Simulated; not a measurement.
# CsCl-type MnPd

Method: r²SCAN+rVV10 (PAW).

Settings: plane-wave cutoff 560 eV, 18×18×18 k mesh, Fermi–Dirac smearing 0.05 eV, spin-polarised with parallel moments, scalar-relativistic PAW data made under PBE.

Cell (relaxed at this level):

```
MnPd
1.0
    3.09772     0.00000     0.00000
    0.00000     3.09772     0.00000
    0.00000     0.00000     3.09772
Pd Mn
1 1
Cartesian
  1.54886   1.54886   1.54886
  0.00000   0.00000   0.00000
```
Starting moments (μB, in the order of the record's atoms Pd Mn): 0.0 4.0.

For CsCl-type MnPd, the band gap is zero (no gap).

Note: the magnetic order was assumed, not searched for or taken from measurement; the relaxation could not lower the start's symmetry, so the cell can be a saddle point above a distorted one.

Spin–orbit coupling is not included.

Static lattice: no zero-point or thermal effects.

Cost on a shared machine: very roughly 3 core-minutes.

The program is a first-principles code.
